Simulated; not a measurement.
Cl on the 1x1 (111) surface of fluorite-type NiSi2 (cut with top plane Si), one in a 2x2 cell, energies for each (51.4 Å²). Energies are against ½ Cl2(g), without zero-point or thermal terms; each row is named by its start. No converged result for: 3 more starts.

Host crystal: fluorite-type NiSi2, a metal or without a clear band gap (PBE).

All values below come from PBE (plane waves to 420 eV, PAW).

Slab: 37 atoms, 7.6 Å thick at the start under the adsorbate (thin: gaps and levels are the slab's own); k 4x4x1, smearing 0.1 eV, dipole-corrected; 16 atoms held, the rest relaxed; each run with such symmetry as its start has, which here keeps Cl from moving sideways (so zero drift doesn't show that a site is a minimum); no spin (magnetic order not tried), no spin-orbit, no U, no dispersion correction.

A negative adsorption energy means that the adsorbate is more stable on the surface than in its reference. Heights count from the host atoms within 0.3 Å of the top one.

```json
[
 {"starting site": "top Si", "E_ads (eV)": "-2.02", "height (Å)": "2.16", "nearest host atom (Å)": "Si 2.10", "bonded to": "Si", "Δ work function (eV)": "0.46", "lateral drift (Å)": "0.0"},
 {"starting site": "top Ni", "E_ads (eV)": "-0.98", "height (Å)": "1.67", "nearest host atom (Å)": "Ni 2.43", "bonded to": "Ni", "Δ work function (eV)": "0.49", "lateral drift (Å)": "0.0"},
 {"starting site": "over Si at depth 1.4 Å (a hollow between top Si atoms)", "E_ads (eV)": "-0.78", "height (Å)": "1.97", "nearest host atom (Å)": "Si 2.88", "bonded to": "no single atom within covalent bond length, though Cl is bound to the surface", "Δ work function (eV)": "0.99", "lateral drift (Å)": "0.0"}
]
```
